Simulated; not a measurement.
Al (fcc), Σ5 (310) [001] symmetric tilt. One Cu atom replaces one Al atom in a bicrystal of 28 atoms (one solute to 26 Å² of one boundary, a high coverage); atoms relaxed, cell held. Energies count from the site farthest from both boundaries, which lies only 4.3 Å away; negative means that the solute is drawn to the site. The cell is neutral. k-points: Γ-centred 5×8×2 mesh; occupations: Fermi-Dirac, 0.10 eV; spin polarisation not allowed. No spin-orbit coupling.

Sites tried, by distance from the nearest boundary plane (Å): 0.00, 0.00, 1.30, 1.79.

Question: Does Cu segregate by PBE run with an electronic-structure code, and with what energy at each site?

Answer: 0.00 Å: -0.34 eV; 0.00 Å: 0.52 eV; 1.30 Å: -0.28 eV; 1.79 Å: 0.03 eV. The most favoured site tried binds it by 0.34 eV.
